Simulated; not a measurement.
Base system: BAs in the zinc blende structure (space group F-43m, No. 216; a = 4.7839 Å).

Level of theory: r2SCAN, PAW, cutoff 500 eV, without spin-orbit coupling.

One change was made to it. Results:

| quantity | base | after |
|---|---|---|
| band gap | 1.38 eV | zero |
| shortest interatomic distance | 2.071 Å | 2.351 Å |
| density | 5.20 g/cm³ | 7.30 g/cm³ |

Problem. Which of these changes matches the shifts?
(A) B → Ga
(B) B → Ru
(C) B → Pt

Solution. B, B → Ru. For comparison, the shortest interatomic distance in the other runs: B → Pt gives 2.411 Å; B → Ga gives 2.454 Å.

Stability against distortions was not tested. As relaxed here, RuAs and PtAs are hypothetical phases, not in the database extracts checked. The final runs are not spin-polarised. An odd electron count without spin: RuAs and PtAs.
